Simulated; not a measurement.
Rutile FeF₂, treated with r²SCAN (plane waves, PAW).

Settings: plane-wave cutoff 560 eV, 12×12×16 k mesh (along the axes of the cell as run), Fermi–Dirac smearing 0.05 eV, spin-polarised with parallel moments, scalar-relativistic PAW data made under PBE.

A third-order Birch–Murnaghan fit to the energies gives V0 = 12.070 Å³/atom, B0 = 110 GPa, B′ = 4.3.

| V (Å³/atom) | P (GPa) |
|---|---|
| 11.588 | ___ |
| 11.830 | ___ |
| 12.071 | -0.01 |
| 12.313 | -2.11 |
| 12.554 | ___ |

Q: Estimate the withheld pressures from this fit; the answers are the runs' own values.

A: 
- 11.588, P (GPa): 4.91
- 11.830, P (GPa): 2.32
- 12.554, P (GPa): -3.99

The formula P = (3/2) B0 (x^(7/3) − x^(5/3)) [1 + (3/4)(B′ − 4)(x^(2/3) − 1)] with x = V0/V meets the computed pressures within 0.02 GPa when these rounded values are put in.

Shape and atoms are relaxed at each volume.

Note: the magnetic order was assumed, not searched for or taken from measurement; the relaxation could not lower the start's symmetry, so the cell can be a saddle point above a distorted one; without U or exact exchange, gaps and moments of open d shells tend to come out too small.

Static lattice: no zero-point or thermal effects.
